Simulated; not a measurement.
Consider MgS in the rock salt structure (space group Fm-3m, No. 225; a = 5.155 Å).

Structures relaxed with PBE-D3(BJ)/PAW, spin-orbit coupling left out.

Base:

Simulated powder pattern, Cu Kα1, λ = 1.54056 Å (kinematic, ideal powder, no thermal factors, no anomalous dispersion; the 14 strongest lines at most, above 2 %, up to 2θ = 90°):

```tsv
2θ (°)	I/Imax (%)	hkl
30.00	3.6	(111)
34.78	100	(200)
50.00	65	(220)
62.34	22	(222)
73.41	9.8	(400)
83.86	27	(420)
```

Perturbation: every lattice vector is stretched by 2.06 %; the atoms relax in the strained cell.

Question: Where do the lines fall after the change?

Answer: 
Simulated powder pattern, Cu Kα1, λ = 1.54056 Å (kinematic, ideal powder, no thermal factors, no anomalous dispersion; the 14 strongest lines at most, above 2 %, up to 2θ = 90°):

```csv
2θ (°),I/Imax (%),hkl
29.38,3.7,(111)
34.05,100,(200)
48.92,66,(220)
60.95,22,(222)
71.69,9.8,(400)
81.80,27,(420)
```

The indices refer to the base's conventional cell; one index is shown for lines that coincide.

Stability against distortions was not tested. The base started in Pnma and relaxed to Fm-3m at this level.
